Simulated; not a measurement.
Step 4 of a relaxation of a melt-quenched model of amorphous Hf23O46 on rock-salt TiN (111). It is a model cell: composition and starting density were chosen by hand.

```
CELL_PARAMETERS angstrom
      9.00904     0.00000     0.00000
      0.00000    10.40274     0.00000
      0.00000     0.00000    18.09278
ATOMIC_POSITIONS crystal
  N  0.16256 0.08761 0.01657
  N  0.99736 0.34494 0.01752
  N  0.17393 0.58343 0.00578
  N  0.00871 0.84571 0.01431
  N  0.51520 0.07973 0.01248
  N  0.34145 0.33533 0.02270
  N  0.50606 0.57782 0.01452
  N  0.33343 0.83611 0.01626
  N  0.83473 0.08964 0.01751
  N  0.66893 0.32968 0.02341
  N  0.83177 0.58709 0.01771
  N  0.64927 0.82527 0.01722
  N  0.00048 0.00472 0.14992
  N  0.17209 0.25430 0.14887
  N  0.00276 0.50613 0.15005
  N  0.17009 0.75423 0.14942
  N  0.33677 0.00721 0.15007
  N  0.50231 0.24989 0.15145
  N  0.33688 0.50363 0.14999
  N  0.50194 0.75166 0.15374
  N  0.67157 0.99997 0.15353
  N  0.83716 0.25190 0.15305
  N  0.67020 0.50260 0.15304
  N  0.83657 0.75480 0.15181
  N  0.17154 0.42174 0.28675
  N  0.00455 0.16970 0.28766
  N  0.16990 0.92542 0.28607
  N  0.00106 0.66949 0.28729
  N  0.50274 0.42087 0.28595
  N  0.33816 0.16993 0.28747
  N  0.50471 0.92013 0.29121
  N  0.33895 0.67012 0.28696
  N  0.83770 0.42251 0.28743
  N  0.67130 0.16683 0.28831
  N  0.83836 0.92265 0.29184
  N  0.67109 0.67109 0.28972
  Ti 0.00304 0.18071 0.08188
  Ti 0.16877 0.42007 0.08201
  Ti 0.00216 0.67612 0.08330
  Ti 0.16930 0.92561 0.08496
  Ti 0.33165 0.17157 0.07287
  Ti 0.50869 0.41372 0.08651
  Ti 0.33681 0.66621 0.08253
  Ti 0.50188 0.91776 0.09101
  Ti 0.67219 0.16385 0.09000
  Ti 0.83112 0.41568 0.08524
  Ti 0.66813 0.66959 0.09088
  Ti 0.83458 0.91795 0.08099
  Ti 0.17141 0.08720 0.21771
  Ti 0.00478 0.33817 0.21871
  Ti 0.16973 0.58662 0.21797
  Ti 0.00218 0.83776 0.21869
  Ti 0.50173 0.08614 0.22084
  Ti 0.33596 0.33740 0.21713
  Ti 0.50181 0.58668 0.22022
  Ti 0.33624 0.83642 0.21874
  Ti 0.83909 0.08483 0.22144
  Ti 0.67253 0.33699 0.22103
  Ti 0.83859 0.58724 0.21907
  Ti 0.67084 0.83861 0.22298
  Ti 0.00668 0.00405 0.35576
  Ti 0.17027 0.25446 0.34782
  Ti 0.00399 0.49998 0.34935
  Ti 0.17044 0.75874 0.34151
  Ti 0.33652 0.00150 0.35375
  Ti 0.51174 0.25739 0.34851
  Ti 0.34170 0.50337 0.35164
  Ti 0.50480 0.75456 0.35857
  Ti 0.66998 0.00461 0.35906
  Ti 0.83452 0.25598 0.35047
  Ti 0.66345 0.50202 0.35306
  Ti 0.83819 0.75959 0.35521
  Hf 0.91969 0.20710 0.79475
  Hf 0.66467 0.97338 0.79787
  Hf 0.14624 0.49059 0.76053
  Hf 0.95192 0.21332 0.51120
  Hf 0.65656 0.20108 0.93863
  Hf 0.56478 0.21886 0.64607
  Hf 0.82832 0.55580 0.52849
  Hf 0.17473 0.76142 0.94076
  Hf 0.98485 0.50308 0.94921
  Hf 0.20512 0.10089 0.64214
  Hf 0.99529 0.01992 0.94592
  Hf 0.32212 0.20106 0.83193
  Hf 0.35850 0.20176 0.49355
  Hf 0.94420 0.73106 0.79798
  Hf 0.65892 0.74822 0.66784
  Hf 0.32444 0.80015 0.74493
  Hf 0.48740 0.91499 0.94220
  Hf 0.43233 0.51353 0.61593
  Hf 0.37967 0.46419 0.93949
  Hf 0.17135 0.71880 0.49567
  Hf 0.85104 0.01602 0.64071
  Hf 0.66714 0.66164 0.93999
  Hf 0.70056 0.47169 0.79138
  O  0.12561 0.68793 0.73383
  O  0.41464 0.09877 0.58975
  O  0.73896 0.87209 0.59764
  O  0.59290 0.38822 0.70482
  O  0.35695 0.18711 0.72364
  O  0.32379 0.63282 0.55311
  O  0.02130 0.03443 0.57246
  O  0.54589 0.54274 0.86146
  O  0.85413 0.10137 0.42395
  O  0.83608 0.87953 0.73748
  O  0.10369 0.15251 0.85584
  O  0.49673 0.09828 0.42048
  O  0.67267 0.33836 0.41016
  O  0.95460 0.39627 0.76024
  O  0.16831 0.23479 0.55272
  O  0.32958 0.82317 0.85717
  O  0.75005 0.16073 0.58539
  O  0.47939 0.33818 0.56528
  O  0.67046 0.83569 0.41237
  O  0.01730 0.13346 0.70491
  O  0.19022 0.10034 0.42251
  O  0.77029 0.32393 0.85729
  O  0.99347 0.66617 0.55340
  O  0.26305 0.44625 0.67537
  O  0.01753 0.82952 0.41622
  O  0.81288 0.07788 0.86710
  O  0.83478 0.59419 0.86725
  O  0.16668 0.59071 0.41460
  O  0.52897 0.88834 0.72315
  O  0.83335 0.58233 0.41844
  O  0.01973 0.86217 0.86790
  O  0.88547 0.38236 0.55085
  O  0.10887 0.60678 0.86173
  O  0.32118 0.82805 0.41999
  O  0.78303 0.62933 0.73157
  O  0.24992 0.38993 0.83952
  O  0.65338 0.82429 0.86892
  O  0.34108 0.34069 0.41537
  O  0.22800 0.92556 0.68178
  O  0.45191 0.65995 0.69714
  O  0.72137 0.12764 0.72743
  O  0.50349 0.58588 0.41032
  O  0.47422 0.29452 0.89423
  O  0.64633 0.60237 0.58932
  O  0.00568 0.32756 0.41611
  O  0.49030 0.05902 0.85423
```

Method: PBE, scalar-relativistic without spin-orbit coupling (plane waves to 420 eV, PAW). Sampling: a 2×2×1 Γ-centred mesh; Fermi-Dirac width 0.1 eV; no spin polarisation.

### Question
Give the forces on the atoms.

### Answer

```json
[
 {"atom": "N1", "Fx": "-0.02", "Fy": "-0.02", "Fz": "-0.03"},
 {"atom": "N2", "Fx": "0.06", "Fy": "-0.02", "Fz": "-0.07"},
 {"atom": "N3", "Fx": "0.10", "Fy": "-0.08", "Fz": "0.05"},
 {"atom": "N4", "Fx": "-0.11", "Fy": "-0.05", "Fz": "0.01"},
 {"atom": "N5", "Fx": "0.01", "Fy": "-0.01", "Fz": "0.07"},
 {"atom": "N6", "Fx": "-0.22", "Fy": "0.56", "Fz": "-0.24"},
 {"atom": "N7", "Fx": "-0.02", "Fy": "0.04", "Fz": "0.15"},
 {"atom": "N8", "Fx": "0.04", "Fy": "0.04", "Fz": "0.12"},
 {"atom": "N9", "Fx": "-0.07", "Fy": "0.07", "Fz": "0.02"},
 {"atom": "N10", "Fx": "0.19", "Fy": "-0.02", "Fz": "0.04"},
 {"atom": "N11", "Fx": "-0.09", "Fy": "0.06", "Fz": "0.03"},
 {"atom": "N12", "Fx": "-0.02", "Fy": "0.02", "Fz": "0.02"},
 {"atom": "N13", "Fx": "0.05", "Fy": "-0.04", "Fz": "0.01"},
 {"atom": "N14", "Fx": "-0.03", "Fy": "-0.11", "Fz": "-0.07"},
 {"atom": "N15", "Fx": "-0.04", "Fy": "-0.02", "Fz": "0.05"},
 {"atom": "N16", "Fx": "0.03", "Fy": "0.06", "Fz": "0.01"},
 {"atom": "N17", "Fx": "-0.02", "Fy": "-0.08", "Fz": "0.10"},
 {"atom": "N18", "Fx": "0.00", "Fy": "-0.02", "Fz": "0.00"},
 {"atom": "N19", "Fx": "0.07", "Fy": "0.06", "Fz": "0.05"},
 {"atom": "N20", "Fx": "0.02", "Fy": "0.02", "Fz": "0.15"},
 {"atom": "N21", "Fx": "-0.01", "Fy": "-0.05", "Fz": "0.10"},
 {"atom": "N22", "Fx": "0.05", "Fy": "0.02", "Fz": "-0.09"},
 {"atom": "N23", "Fx": "-0.03", "Fy": "-0.07", "Fz": "0.01"},
 {"atom": "N24", "Fx": "-0.07", "Fy": "-0.01", "Fz": "0.16"},
 {"atom": "N25", "Fx": "-0.06", "Fy": "-0.02", "Fz": "-0.11"},
 {"atom": "N26", "Fx": "0.04", "Fy": "0.00", "Fz": "-0.08"},
 {"atom": "N27", "Fx": "0.00", "Fy": "0.08", "Fz": "-0.09"},
 {"atom": "N28", "Fx": "-0.02", "Fy": "-0.03", "Fz": "-0.07"},
 {"atom": "N29", "Fx": "0.01", "Fy": "0.03", "Fz": "-0.04"},
 {"atom": "N30", "Fx": "-0.08", "Fy": "0.00", "Fz": "0.00"},
 {"atom": "N31", "Fx": "0.00", "Fy": "0.04", "Fz": "-0.04"},
 {"atom": "N32", "Fx": "0.04", "Fy": "-0.04", "Fz": "0.02"},
 {"atom": "N33", "Fx": "0.02", "Fy": "-0.04", "Fz": "-0.02"},
 {"atom": "N34", "Fx": "0.08", "Fy": "-0.01", "Fz": "-0.07"},
 {"atom": "N35", "Fx": "-0.02", "Fy": "0.01", "Fz": "-0.04"},
 {"atom": "N36", "Fx": "0.00", "Fy": "0.06", "Fz": "0.02"},
 {"atom": "Ti37", "Fx": "-0.01", "Fy": "0.05", "Fz": "-0.05"},
 {"atom": "Ti38", "Fx": "0.09", "Fy": "0.12", "Fz": "-0.13"},
 {"atom": "Ti39", "Fx": "0.10", "Fy": "0.03", "Fz": "-0.22"},
 {"atom": "Ti40", "Fx": "0.07", "Fy": "0.00", "Fz": "0.02"},
 {"atom": "Ti41", "Fx": "-0.06", "Fy": "-0.40", "Fz": "0.11"},
 {"atom": "Ti42", "Fx": "0.11", "Fy": "0.06", "Fz": "0.08"},
 {"atom": "Ti43", "Fx": "-0.06", "Fy": "-0.14", "Fz": "-0.30"},
 {"atom": "Ti44", "Fx": "0.03", "Fy": "0.02", "Fz": "-0.10"},
 {"atom": "Ti45", "Fx": "-0.02", "Fy": "0.02", "Fz": "-0.15"},
 {"atom": "Ti46", "Fx": "-0.07", "Fy": "-0.05", "Fz": "-0.02"},
 {"atom": "Ti47", "Fx": "-0.02", "Fy": "-0.08", "Fz": "-0.22"},
 {"atom": "Ti48", "Fx": "0.01", "Fy": "-0.03", "Fz": "-0.12"},
 {"atom": "Ti49", "Fx": "0.00", "Fy": "-0.11", "Fz": "0.10"},
 {"atom": "Ti50", "Fx": "0.06", "Fy": "-0.03", "Fz": "0.03"},
 {"atom": "Ti51", "Fx": "-0.06", "Fy": "-0.04", "Fz": "0.12"},
 {"atom": "Ti52", "Fx": "0.03", "Fy": "-0.05", "Fz": "0.11"},
 {"atom": "Ti53", "Fx": "0.03", "Fy": "-0.04", "Fz": "0.02"},
 {"atom": "Ti54", "Fx": "-0.04", "Fy": "0.05", "Fz": "0.07"},
 {"atom": "Ti55", "Fx": "0.01", "Fy": "0.03", "Fz": "0.04"},
 {"atom": "Ti56", "Fx": "-0.04", "Fy": "0.00", "Fz": "0.13"},
 {"atom": "Ti57", "Fx": "-0.01", "Fy": "-0.03", "Fz": "0.07"},
 {"atom": "Ti58", "Fx": "-0.02", "Fy": "0.06", "Fz": "-0.01"},
 {"atom": "Ti59", "Fx": "0.00", "Fy": "0.01", "Fz": "-0.03"},
 {"atom": "Ti60", "Fx": "0.00", "Fy": "0.05", "Fz": "0.03"},
 {"atom": "Ti61", "Fx": "0.08", "Fy": "0.02", "Fz": "0.13"},
 {"atom": "Ti62", "Fx": "0.02", "Fy": "0.02", "Fz": "-0.02"},
 {"atom": "Ti63", "Fx": "-0.02", "Fy": "-0.05", "Fz": "0.04"},
 {"atom": "Ti64", "Fx": "0.02", "Fy": "-0.05", "Fz": "0.03"},
 {"atom": "Ti65", "Fx": "-0.01", "Fy": "-0.03", "Fz": "0.04"},
 {"atom": "Ti66", "Fx": "0.03", "Fy": "0.06", "Fz": "-0.03"},
 {"atom": "Ti67", "Fx": "0.05", "Fy": "0.00", "Fz": "0.02"},
 {"atom": "Ti68", "Fx": "0.03", "Fy": "-0.01", "Fz": "-0.03"},
 {"atom": "Ti69", "Fx": "0.03", "Fy": "0.01", "Fz": "0.08"},
 {"atom": "Ti70", "Fx": "-0.07", "Fy": "0.03", "Fz": "-0.03"},
 {"atom": "Ti71", "Fx": "-0.01", "Fy": "-0.02", "Fz": "0.03"},
 {"atom": "Ti72", "Fx": "-0.05", "Fy": "0.00", "Fz": "0.05"},
 {"atom": "Hf73", "Fx": "0.16", "Fy": "0.09", "Fz": "0.02"},
 {"atom": "Hf74", "Fx": "-0.04", "Fy": "-0.06", "Fz": "0.02"},
 {"atom": "Hf75", "Fx": "-0.08", "Fy": "0.00", "Fz": "0.07"},
 {"atom": "Hf76", "Fx": "-0.09", "Fy": "0.00", "Fz": "0.17"},
 {"atom": "Hf77", "Fx": "-0.01", "Fy": "0.01", "Fz": "-0.08"},
 {"atom": "Hf78", "Fx": "-0.04", "Fy": "0.01", "Fz": "0.01"},
 {"atom": "Hf79", "Fx": "-0.07", "Fy": "-0.01", "Fz": "0.01"},
 {"atom": "Hf80", "Fx": "0.03", "Fy": "-0.17", "Fz": "0.00"},
 {"atom": "Hf81", "Fx": "0.06", "Fy": "0.00", "Fz": "-0.07"},
 {"atom": "Hf82", "Fx": "-0.06", "Fy": "0.06", "Fz": "0.15"},
 {"atom": "Hf83", "Fx": "0.11", "Fy": "0.12", "Fz": "0.10"},
 {"atom": "Hf84", "Fx": "-0.07", "Fy": "-0.02", "Fz": "0.09"},
 {"atom": "Hf85", "Fx": "0.03", "Fy": "-0.05", "Fz": "0.28"},
 {"atom": "Hf86", "Fx": "0.09", "Fy": "-0.12", "Fz": "0.04"},
 {"atom": "Hf87", "Fx": "0.05", "Fy": "0.01", "Fz": "0.09"},
 {"atom": "Hf88", "Fx": "-0.06", "Fy": "-0.06", "Fz": "-0.07"},
 {"atom": "Hf89", "Fx": "-0.14", "Fy": "-0.14", "Fz": "-0.13"},
 {"atom": "Hf90", "Fx": "-0.03", "Fy": "0.05", "Fz": "0.09"},
 {"atom": "Hf91", "Fx": "-0.20", "Fy": "0.25", "Fz": "-0.08"},
 {"atom": "Hf92", "Fx": "0.01", "Fy": "0.08", "Fz": "0.08"},
 {"atom": "Hf93", "Fx": "0.06", "Fy": "-0.09", "Fz": "-0.10"},
 {"atom": "Hf94", "Fx": "-0.02", "Fy": "-0.09", "Fz": "-0.12"},
 {"atom": "Hf95", "Fx": "0.02", "Fy": "0.08", "Fz": "0.03"},
 {"atom": "O96", "Fx": "-0.07", "Fy": "0.04", "Fz": "0.01"},
 {"atom": "O97", "Fx": "0.03", "Fy": "0.06", "Fz": "-0.08"},
 {"atom": "O98", "Fx": "-0.01", "Fy": "0.03", "Fz": "-0.04"},
 {"atom": "O99", "Fx": "0.00", "Fy": "-0.02", "Fz": "-0.10"},
 {"atom": "O100", "Fx": "-0.01", "Fy": "-0.06", "Fz": "0.01"},
 {"atom": "O101", "Fx": "-0.04", "Fy": "0.04", "Fz": "0.03"},
 {"atom": "O102", "Fx": "0.02", "Fy": "0.02", "Fz": "-0.05"},
 {"atom": "O103", "Fx": "0.10", "Fy": "0.04", "Fz": "0.06"},
 {"atom": "O104", "Fx": "-0.01", "Fy": "-0.04", "Fz": "-0.09"},
 {"atom": "O105", "Fx": "-0.12", "Fy": "-0.02", "Fz": "-0.14"},
 {"atom": "O106", "Fx": "-0.07", "Fy": "-0.07", "Fz": "-0.05"},
 {"atom": "O107", "Fx": "-0.03", "Fy": "-0.06", "Fz": "-0.02"},
 {"atom": "O108", "Fx": "0.00", "Fy": "-0.04", "Fz": "0.04"},
 {"atom": "O109", "Fx": "-0.03", "Fy": "-0.04", "Fz": "-0.03"},
 {"atom": "O110", "Fx": "0.01", "Fy": "0.02", "Fz": "-0.02"},
 {"atom": "O111", "Fx": "0.08", "Fy": "0.10", "Fz": "0.09"},
 {"atom": "O112", "Fx": "0.07", "Fy": "0.00", "Fz": "-0.05"},
 {"atom": "O113", "Fx": "0.02", "Fy": "-0.07", "Fz": "-0.04"},
 {"atom": "O114", "Fx": "0.03", "Fy": "-0.01", "Fz": "0.00"},
 {"atom": "O115", "Fx": "0.03", "Fy": "0.01", "Fz": "0.00"},
 {"atom": "O116", "Fx": "-0.06", "Fy": "-0.03", "Fz": "-0.10"},
 {"atom": "O117", "Fx": "-0.04", "Fy": "-0.02", "Fz": "0.08"},
 {"atom": "O118", "Fx": "0.03", "Fy": "-0.02", "Fz": "0.04"},
 {"atom": "O119", "Fx": "0.09", "Fy": "-0.03", "Fz": "-0.11"},
 {"atom": "O120", "Fx": "-0.04", "Fy": "0.04", "Fz": "-0.03"},
 {"atom": "O121", "Fx": "-0.05", "Fy": "-0.03", "Fz": "0.03"},
 {"atom": "O122", "Fx": "-0.02", "Fy": "0.08", "Fz": "-0.02"},
 {"atom": "O123", "Fx": "-0.02", "Fy": "0.05", "Fz": "-0.04"},
 {"atom": "O124", "Fx": "0.04", "Fy": "0.08", "Fz": "0.01"},
 {"atom": "O125", "Fx": "0.04", "Fy": "0.02", "Fz": "-0.04"},
 {"atom": "O126", "Fx": "-0.05", "Fy": "0.04", "Fz": "-0.07"},
 {"atom": "O127", "Fx": "0.03", "Fy": "-0.02", "Fz": "0.02"},
 {"atom": "O128", "Fx": "-0.03", "Fy": "0.09", "Fz": "0.01"},
 {"atom": "O129", "Fx": "-0.03", "Fy": "0.06", "Fz": "-0.03"},
 {"atom": "O130", "Fx": "-0.01", "Fy": "-0.02", "Fz": "-0.01"},
 {"atom": "O131", "Fx": "0.01", "Fy": "0.00", "Fz": "0.09"},
 {"atom": "O132", "Fx": "0.04", "Fy": "0.02", "Fz": "0.03"},
 {"atom": "O133", "Fx": "-0.04", "Fy": "-0.03", "Fz": "-0.03"},
 {"atom": "O134", "Fx": "0.00", "Fy": "-0.06", "Fz": "-0.02"},
 {"atom": "O135", "Fx": "0.02", "Fy": "-0.06", "Fz": "0.02"},
 {"atom": "O136", "Fx": "-0.09", "Fy": "0.09", "Fz": "-0.04"},
 {"atom": "O137", "Fx": "0.02", "Fy": "0.01", "Fz": "0.04"},
 {"atom": "O138", "Fx": "0.22", "Fy": "-0.06", "Fz": "-0.03"},
 {"atom": "O139", "Fx": "0.03", "Fy": "-0.02", "Fz": "0.01"},
 {"atom": "O140", "Fx": "0.01", "Fy": "0.01", "Fz": "0.01"},
 {"atom": "O141", "Fx": "0.11", "Fy": "0.02", "Fz": "0.01"}
]
```
(forces in eV/Å)
